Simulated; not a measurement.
The reference is MgTe in the wurtzite structure (space group P6_3mc, No. 186; a = 4.609 Å, c = 7.500 Å). Axes: x lies along a and z along c of the hexagonal cell.

Structures relaxed with PBE (PAW, spin-orbit coupling left out).

Base:

Simulated powder pattern, Cu Kα1, λ = 1.54056 Å (kinematic, ideal powder, no thermal factors, no anomalous dispersion; the 8 strongest lines at most, above 2 %, up to 2θ = 90°):

| 2θ (°) | I/Imax (%) | hkl |
|---|---|---|
| 22.25 | 45 | (100) |
| 23.71 | 37 | (002) |
| 25.25 | 100 | (101) |
| 32.74 | 24 | (102) |
| 39.05 | 41 | (110) |
| 42.64 | 44 | (103) |
| 46.20 | 36 | (112) |
| 47.08 | 18 | (201) |

After one change:

Simulated powder pattern, Cu Kα1, λ = 1.54056 Å (kinematic, ideal powder, no thermal factors, no anomalous dispersion; the 8 strongest lines at most, above 2 %, up to 2θ = 90°):

```csv
2θ (°),I/Imax (%)
21.60,48
24.33,36
24.83,100
32.76,25
37.87,44
43.11,39
45.53,39
45.82,19
```

**Question.** Which of these changes matches the shifts?
(A) biaxial strain +0.60 %, plane normal [001], relaxed out of plane
(B) biaxial strain +1.80 %, plane normal [001], relaxed out of plane
(C) biaxial strain +1.20 %, plane normal [001], relaxed out of plane
(D) biaxial strain +3.00 %, plane normal [001], relaxed out of plane

**Answer.** D, biaxial strain +3.00 %, plane normal [001], relaxed out of plane. Its volume per atom is 35.67 Å³ against 34.49 Å³, and its space group is P6_3mc (No. 186).

No phonon test of stability was made.
